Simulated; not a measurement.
Starting structure for a constructed model of the (0001) surface of hcp Re, a layer of Fe in place of the second plane (bottom of the slab: a bare face, its two planes held).

```
CELL_PARAMETERS angstrom
      2.77572     0.00000     0.00000
     -1.38786     2.40385     0.00000
      0.00000     0.00000    27.00000
ATOMIC_POSITIONS crystal
  Re 0.66667 0.33333 0.29677
  Re 0.33333 0.66667 0.37975
  Re 0.66667 0.33333 0.46273
  Re 0.33333 0.66667 0.54571
  Fe 0.66667 0.33333 0.62447
  Re 0.33333 0.66667 0.70323
```

All values below come from PBE (plane waves to 420 eV, PAW).

Model: 6-atom slab, 11.0 Å thick at the start, 15x15x1 mesh, Fermi-Dirac 0.1 eV, dipole correction, 2 atoms held, the rest relaxed; start symmetry kept, larger cells not searched; spin-polarised, no spin-orbit, no U. Held atoms (counted from 1): 1, 2.

Which atoms move most when this structure relaxes, how far, and what energy is gained?

the energy falls by 0.17 eV. The run ends with a moment of 0.0 μB a cell. It is one candidate, not shown to be the stable structure of the face. Moves over a fifth of the largest (Å, atoms counted from 1):

```csv
atom,Δx,Δy,Δz
Re6,0.00,0.00,-0.25
Fe5,0.00,0.00,-0.05
```

Path of the relaxation:

| step | E − E_final (eV) | largest force component (eV/Å) |
|---|---|---|
| 1 | 0.167 | 1.149 |
| 2 | 0.011 | 0.291 |
| 3 | 0.004 | 0.148 |
| 4 | 0.000 | 0.014 |
| 5 | 0.000 | 0.014 |
